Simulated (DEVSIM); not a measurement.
abrupt InP n-p junction

Structure: abrupt InP n-p junction, at 300 K.

```
layer (left to right)  material  thickness (μm)  Nd (cm⁻³)  Na (cm⁻³)   τn (s)   τp (s)
---------------------  --------  --------------  ---------  ---------  -------  -------
1                           InP            11.0     2.3e15          -  9.9e-10  9.9e-10
2                           InP            49.0          -     1.3e17    3e-11  9.9e-10
```

Left contact: ohmic. Right contact: ohmic. Voltage is applied to the left contact. Recombination: SRH at mid-gap, radiative, Auger. Mobility is μmin + (μ − μmin)/(1 + (N/Nref)^α).

This is a model device: material constants are rounded textbook-type values typed into the input, and sizes, dopings and lifetimes were drawn at random. Values at 300 K.

```
parameter          InP
-------------  -------
gap (eV)         1.344
affinity (eV)     4.38
permittivity      12.5
Nc (cm⁻³)       5.7e17
Nv (cm⁻³)       1.1e19
μn (cm²/Vs)       5200
μp (cm²/Vs)        170
μn,min             400
μp,min              10
Nref,n            3e17
Nref,p          4.9e17
αn                0.47
αp                0.62
B (cm³/s)      1.2e-10
Cn (cm⁶/s)       9e-31
Cp (cm⁶/s)       9e-31
```

Model (solved in DEVSIM): 1D drift-diffusion, Boltzmann statistics, complete ionisation; no tunnelling, impact ionisation, image-force lowering or self-heating.

```
Item                                                Value
---------------------------------------------  ----------
Potential step across the device at zero bias     1.087 V
Largest field in the device at zero bias       29000 V/cm
Dark forward voltage at 1 A/cm²                   0.881 V
Dark forward voltage at 100 A/cm²                 1.273 V
```

Dark reverse current:

```json
[
 {"V (V)": "0.04", "J (A/cm²)": "3.8e-9"},
 {"V (V)": "0.10", "J (A/cm²)": "7.6e-9"},
 {"V (V)": "0.20", "J (A/cm²)": "1.3e-8"},
 {"V (V)": "0.30", "J (A/cm²)": "1.7e-8"},
 {"V (V)": "0.40", "J (A/cm²)": "2.2e-8"},
 {"V (V)": "0.60", "J (A/cm²)": "3.0e-8"},
 {"V (V)": "0.80", "J (A/cm²)": "3.7e-8"},
 {"V (V)": "1.00", "J (A/cm²)": "4.4e-8"},
 {"V (V)": "1.30", "J (A/cm²)": "5.4e-8"},
 {"V (V)": "1.60", "J (A/cm²)": "6.2e-8"},
 {"V (V)": "2.00", "J (A/cm²)": "7.3e-8"}
]
```

Small-signal capacitance in reverse bias (quasi-static):

```json
[
 {"V (V)": "0.04", "C (nF/cm²)": "13.7"},
 {"V (V)": "0.1", "C (nF/cm²)": "13.4"},
 {"V (V)": "0.2", "C (nF/cm²)": "12.8"},
 {"V (V)": "0.3", "C (nF/cm²)": "12.3"},
 {"V (V)": "0.4", "C (nF/cm²)": "11.9"},
 {"V (V)": "0.6", "C (nF/cm²)": "11.1"},
 {"V (V)": "0.8", "C (nF/cm²)": "10.5"},
 {"V (V)": "1", "C (nF/cm²)": "9.94"},
 {"V (V)": "1.3", "C (nF/cm²)": "9.27"},
 {"V (V)": "1.6", "C (nF/cm²)": "8.73"},
 {"V (V)": "2", "C (nF/cm²)": "8.13"}
]
```
